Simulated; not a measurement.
## The (30-32) surface of hcp Zn in its 1x1 cell, outermost plane spacing 0.73 Å in the ideal cut

These are PBE (plane waves to 420 eV, PAW) values and carry that method's errors.

Set-up: 30 atoms, 10.2 Å thick at the start (thin: gaps and levels are the slab's own); mesh 14x3x1; 0.1 eV smearing; dipole correction on; all atoms relaxed, which moved them by up to 1.28 Å and rearranged even the middle of the slab, so the relaxed values are those of this thin slab and not of a surface on bulk-like hcp Zn; start symmetry kept, larger cells not searched; no spin, no spin-orbit, no U.

```yaml
surface energy (mean of both faces): 0.58 J/m^2
surface_energy_before_relaxation: 0.87 J/m²
work_function_of_the_top_face: 4.18 eV
energy_released_by_relaxation: 1.51 eV
cost: very roughly 60 core-minutes
```
